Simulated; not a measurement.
# Habitual settings against a tight run: a (001) slab of ZrC (cut from a parent of space group no. 225; 12 atoms in the cell)

Self-consistent single point.

```
ZrC
1.0
    3.38582     0.00000     0.00000
   -3.38582     3.38582     0.00000
    0.00000     0.00000    27.78210
C Zr
6 6
Cartesian
 -1.69291   1.69291  10.35639
  0.00000   0.00000   7.99999
 -1.69291   1.69291  15.06929
  0.00000   0.00000  12.71281
 -1.69291   1.69291  19.78211
  0.00000   0.00000  17.42571
  0.00000   0.00000  10.35639
 -1.69291   1.69291   7.99999
  0.00000   0.00000  15.06929
 -1.69291   1.69291  12.71281
  0.00000   0.00000  19.78211
 -1.69291   1.69291  17.42571
```

Method of the run: PBE, PAW files (plane waves).

Base settings: basis.ecutwfc = 420 eV; kpoints.mp_grid.grid = 9 9 1; hamiltonian.xc = pbe; hamiltonian.pseudopotentials = {kind: paw} (the program's default PAW files); scf.occupations.method = methfessel_paxton; scf.occupations.width = 0.1 eV; efield.axis = 3; efield.dipole_correction = true.

Tight run (finer mesh or higher cutoff; not a proven limit): basis.ecutwfc: 420 eV → 590 eV; kpoints.mp_grid.grid: 9 9 1 → 13 13 1; scf.convergence.dr2_threshold: default (1e-07 eV) → 1e-09 eV. It gave Fermi level (on the code's own zero) 5.41 eV; largest force (vector length) 1.395 eV/Å.

Quick runs, as changes from the base:
- A: the base itself
- B: basis.ecutwfc: 420 eV → 210 eV; kpoints.mp_grid.grid: 9 9 1 → 2 2 1; scf.occupations.width: 0.1 eV → 0.136 eV; scf.convergence.dr2_threshold: default (1e-07 eV) → 0.001 eV
- C: basis.ecutwfc: 420 eV → 295 eV; kpoints.mp_grid.grid: 9 9 1 → 4 4 1
- D: basis.ecutwfc: 420 eV → 250 eV; kpoints.mp_grid.grid: 9 9 1 → 1 1 1; scf.convergence.dr2_threshold: default (1e-07 eV) → 0.001 eV
- E: basis.ecutwfc: 420 eV → 335 eV; kpoints.mp_grid.grid: 9 9 1 → 2 2 1; scf.convergence.dr2_threshold: default (1e-07 eV) → 0.0001 eV
- F: kpoints.mp_grid.grid: 9 9 1 → 4 4 1; scf.convergence.dr2_threshold: default (1e-07 eV) → 0.0001 eV

Energies are extrapolated to zero smearing width, which holds to low order in the width alone.

The count of work is k-points × plane waves × bands × iterations; it is no time. 

The starting cell comes from a database of computed structures (which also holds hypothetical and non-ambient phases and stackings), without a prior relaxation at this level. The slab is cut from that crystal, and its faces are unrelaxed. Its lattice was rescaled in the plane by a random factor within 2.5 % of one. Spin polarisation is off, though cut faces can carry moments; the slab shows no gap. In the base run, forces exceed 1 eV/Å.

```tsv
run	energy less tight (meV/atom)	largest miss in a force vector (eV/Å)	count of work / tight
A	1.4	0.016	0.28
B	1100.2	1.011	0.011
C	64.8	0.155	0.062
D	3611.3	4.232	0.0062
E	270.9	0.990	0.028
F	7.6	0.156	0.088
```

Among the runs at the tight run's level, the energy misses run from 1.4 to 3611.3 meV/atom.

Keys are those of the program.
